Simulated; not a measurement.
A structure of Si0.625Ge0.375 (zinc blende type, (001) cell of 16 atoms) strained to Si (held in plane at the lattice of Si; the alloy is one fixed pattern in a 16-atom cell, repeated, and so ordered) off equilibrium:

```xyz
16
Lattice="7.7381 0.0000 0.0000 0.0000 7.7381 0.0000 0.0000 0.0000 5.6521" Properties=species:S:1:pos:R:3 pbc="T T T"
Si     0.0000     0.0000     0.0000
Si     0.0000     3.8690     0.0000
Ge     3.8690     0.0000     0.0000
Si     3.8690     3.8690     0.0000
Si     1.9345     0.0000     1.4130
Si     1.9345     3.8690     1.4130
Ge     5.8036     0.0000     1.4130
Ge     5.8036     3.8690     1.4130
Si     1.9345     1.9345     2.8261
Ge     1.9345     5.8036     2.8261
Si     5.8036     1.9345     2.8261
Si     5.8036     5.8036     2.8261
Si     0.0000     1.9345     4.2391
Ge     0.0000     5.8036     4.2391
Ge     3.8690     1.9345     4.2391
Si     3.8690     5.8036     4.2391
```

Computed with PBE (plane waves to 420 eV, PAW). No spin–orbit coupling. Its k-point mesh 4×4×6, Fermi–Dirac width 0.01 eV.

**Question.** What forces act on the atoms (eV/Å, in the order given), and what is the pressure?

**Answer.** 
| atom | Fx | Fy | Fz |
|---|---|---|---|
| Si1 | 0.380 | 0.366 | 0.018 |
| Si2 | 0.378 | -0.367 | 0.001 |
| Ge3 | -0.418 | -0.411 | 0.000 |
| Si4 | -0.377 | 0.371 | -0.017 |
| Si5 | -0.377 | 0.374 | -0.016 |
| Si6 | -0.005 | -0.373 | -0.291 |
| Ge7 | 0.414 | 0.004 | 0.321 |
| Ge8 | 0.003 | -0.003 | 0.019 |
| Si9 | -0.366 | -0.003 | -0.290 |
| Ge10 | 0.411 | 0.003 | -0.300 |
| Si11 | 0.366 | 0.000 | 0.270 |
| Si12 | -0.371 | 0.000 | 0.286 |
| Si13 | -0.008 | 0.004 | 0.000 |
| Ge14 | -0.417 | -0.003 | 0.301 |
| Ge15 | 0.009 | 0.415 | -0.302 |
| Si16 | 0.378 | -0.375 | -0.001 |

Pressure: 1.57 GPa.
